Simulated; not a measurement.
Cell and atoms of amorphous B12As12Se36: The frame is taken from the quench, at a set temperature of 300 K (mean kinetic temperature of the stretch 297 K), run with the CHGNet potential and a short-range wall. The volume is set by the preparation, not predicted. It is a model cell: composition and starting density were chosen by hand, and all elements were melted together. Levels lie close to the Fermi energy in this frame, and no moments were tried. The stretch lasted under a few ps.

```xyz
60
Lattice="11.5377 0.0000 0.0000 0.0000 11.5377 0.0000 0.0000 0.0000 11.5377" Properties=species:S:1:pos:R:3 pbc="T T T"
B      9.8836     3.4792     0.9532
B      4.3656     7.2421     1.4166
B      9.8425     4.9581     9.4910
B      2.6182    11.0397     7.9647
B      2.6305    10.6199     9.7074
B      0.0388     6.0289     3.8135
B     11.0431     9.1383     2.8709
B      4.0184     0.0867     3.5531
B      7.6761     0.0472     6.6452
B      8.4299     2.2859    10.6572
B      6.1683     6.3042     4.2949
B      6.6984     1.2338     4.3483
As     4.3038     6.3811     9.4799
As     3.2234     9.7696     3.0273
As     0.5206     0.5262     3.6996
As    10.7285     3.1052     2.8180
As     0.9762     0.1286     9.9157
As     2.1118     5.0245     6.5324
As     6.4494     6.8452     7.2065
As     5.4255     4.3802     6.7301
As     9.0661    10.6076     8.8651
As     3.9462     0.7279     9.1759
As     0.3531     4.8705     9.0042
As     0.2990    10.6127     1.5527
Se     2.4112     7.5614     0.9081
Se     2.8412     9.0637     8.4308
Se     8.7795     6.5984     9.1854
Se     6.9559     9.9820     7.9756
Se     7.8328     3.0720     0.8778
Se     4.2197     5.5832     2.4973
Se     6.5612     5.0122     2.9945
Se     2.3018     5.7665    10.9930
Se     4.0929    10.5112     5.1936
Se     7.5089    10.6782     4.8836
Se     7.7193     7.1195     5.2379
Se     2.3762     2.0168    10.4388
Se     0.9947     0.1925     7.1235
Se     2.6695     1.5240     2.8293
Se     4.7144     4.0624     9.0031
Se     4.2622    10.5524    11.1311
Se    10.5428     5.0816    11.5363
Se    11.3381     9.8731     4.6591
Se    10.4180     2.0941    11.1369
Se     9.9657     4.8256     4.3854
Se     1.5117     6.9904     5.1133
Se     4.6164     7.2689     5.2174
Se    10.6954     7.2216     2.4657
Se    11.0405     7.1334     8.5499
Se     8.5543     1.5792     3.9320
Se     9.3408     0.9424     7.3082
Se     3.7725     3.5830     5.2136
Se     9.5482    10.0906     1.8163
Se     5.3195     8.9239     2.1807
Se     8.4278     3.5116     9.0233
Se     6.0503     1.3685     6.4285
Se     0.3240     3.5292     6.8112
Se     1.1135     4.4389     3.0884
Se     5.5729     1.0053     2.7085
Se     5.7415     6.8378    11.4871
Se     7.8121     0.4609    10.5160
```

Level of theory: PBE-D3(BJ), scalar-relativistic without spin-orbit coupling, PAW (unnamed code default set, large-core Se) (plane waves to 420 eV). Sampling: one k-point at (1/4, 1/4, 1/4); Fermi-Dirac width 0.05 eV; no spin polarisation. One k-point is coarse where levels lie close to the Fermi energy, as here: forces can move by some tenths of an eV/Å on a denser mesh.

Task: What static pressure (without the ions' kinetic part) does the frame have on this sampling and cutoff?

Result: -0.06 GPa

Task: Which atoms bear the largest forces, and how large is the r.m.s. force component?

Result: B5 (2.85 eV/Å along [0.69, -0.55, 0.47]), B3 (2.33 eV/Å along [-0.50, -0.72, 0.49]), B11 (2.02 eV/Å along [0.02, 0.71, 0.71]), Se60 (1.85 eV/Å along [-0.47, -0.87, 0.15]), Se45 (1.81 eV/Å along [-0.87, -0.38, -0.33]), Se40 (1.76 eV/Å along [-0.53, 0.33, -0.78]), Se57 (1.73 eV/Å along [0.85, 0.20, -0.49]), As17 (1.61 eV/Å along [-0.97, 0.22, -0.04]). The r.m.s. component is 0.67 eV/Å.
